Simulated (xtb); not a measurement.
xtb 6.7.1, GFN1-xTB: Hf(SH)(acac)3, 45 atoms. The geometry is a generated start, not checked to be a minimum at this level.

```
Item                                                                                                            Value
------------------------  -------------------------------------------------------------------------------------------
method                                                                                                       GFN1-xTB
--acc                                                                                                     1 (default)
--etemp (K)                                                                                             300 (default)
detailed input (--input)  none: ANC optimiser, Lindh (1995) Hessian, microcycle=20, maxdispl=1.0, hlow=0.01 (default)
basis functions                                                                                                   148
valence electrons                                                                                                 128
```

Charge 0 and multiplicity 1 are set for this test and not shown to be the ground state.

The structure is relaxed from this start with --opt LEVEL for the levels crude, sloppy, loose, lax, normal, tight, vtight, extreme, once each. Up to the end of the extreme run atoms move by at most 2.2 Å along an axis.

What is the loosest level that ends within 1 meV of the extreme run, and how many cycles does it take?

vtight: 214 cycles against 221, ending 0.0095 meV above.

| level | cycles | energy above the extreme run (meV) | gradient norm (eV/Å) |
|---|---|---|---|
| crude | 22 | 100 | 0.26 |
| sloppy | 42 | 25 | 0.23 |
| loose | 45 | 21 | 0.081 |
| lax | 56 | 8.2 | 0.091 |
| normal | 60 | 7.7 | 0.034 |
| tight | 91 | 3.8 | 0.033 |
| vtight | 214 | under 0.01 | 0.0044 |
| extreme | 221 | — | 0.0025 |
